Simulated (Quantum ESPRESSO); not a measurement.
## Convergence test for ZnGa2O4 (Fd-3m, 14 atoms in the cell)

```xyz
14
Lattice="0.0000 4.1845 4.1845 4.1845 0.0000 4.1845 4.1845 4.1845 0.0000" Properties=species:S:1:pos:R:3 pbc="T T T"
Zn     4.1845     4.1845     4.1845
Zn     6.2768     6.2768     6.2768
Ga     3.1384     3.1384     1.0461
Ga     3.1384     1.0461     3.1384
Ga     1.0461     1.0461     1.0461
Ga     1.0461     3.1384     3.1384
O      5.1343     7.4193     5.1343
O      3.0421     3.0421     3.0421
O      7.4193     5.1343     5.1343
O      5.3270     5.3270     3.0421
O      5.1343     5.1343     7.4193
O      3.0421     5.3270     5.3270
O      7.4193     7.4193     7.4193
O      5.3270     3.0421     5.3270
```

Method of the run: PBE, GBRV 1.5 ultrasoft (PBE) pseudopotentials (plane waves; Quantum ESPRESSO).

The starting cell comes from a database of computed structures (which also holds hypothetical and non-ambient phases and stackings), without a prior relaxation at this level. Its lattice was rescaled by a random factor within 2.5 % of one. In the base run, with a pressure of about 6 GPa the cell is away from its equilibrium volume at this level. The shifted mesh does not hold Γ, so a gap read on it misses any band edge there.

Held fixed: ecutwfc = 50 Ry; ecutrho = 250 Ry; occupations = fixed; potentials = {Zn: zn_pbe_v1.uspp.F.UPF, Ga: ga_pbe_v1.4.uspp.F.UPF, O: o_pbe_v1.2.uspp.F.UPF}; K_POINTS = automatic 3 3 3 1 1 1; nbnd = 86; mixing_beta = 0.3.

ΔF is the free energy per atom less that of the last row (1e-13 Ry).

The series runs over conv_thr = 0.0001 Ry; 1e-05 Ry; 1e-07 Ry; 1e-09 Ry; 1e-10 Ry; 1e-11 Ry; 1e-13 Ry.

Question: From which setting on does the pressure stay within 1 GPa of the last one?

Answer: From conv_thr = 1e-05 Ry on; the one before it is off by 3.0 GPa. The value it settles on is 5.5 GPa at this level of theory and with the other settings as held.

Question: From which setting on does the largest force stay within 0.005 eV/Å of the last one?

Answer: From conv_thr = 1e-05 Ry on; the one before it is off by 0.0071 eV/Å. The value it settles on is 0.117 eV/Å at this level of theory and with the other settings as held.

| conv_thr | ΔF (meV/atom) | pressure (GPa) | largest force (eV/Å) | gap on the mesh (eV) | iterations |
|---|---|---|---|---|---|
| 0.0001 Ry | 0.01 | 8.48 | 0.124 | 3.176 | 9 |
| 1e-05 Ry | 0.00 | 5.65 | 0.116 | 3.175 | 11 |
| 1e-07 Ry | 0.00 | 5.48 | 0.117 | 3.175 | 13 |
| 1e-09 Ry | 0.00 | 5.49 | 0.117 | 3.175 | 14 |
| 1e-10 Ry | 0.00 | 5.50 | 0.117 | 3.175 | 16 |
| 1e-11 Ry | 0.00 | 5.50 | 0.117 | 3.175 | 18 |
| 1e-13 Ry | 0.00 | 5.50 | 0.117 | 3.175 | 20 |

The gap is read on the k-point mesh of the run and can differ from the gap over the whole zone at this level.

Left out of this page: 1 run of the series outside the window shown, repeating another row's setting, or not comparable.
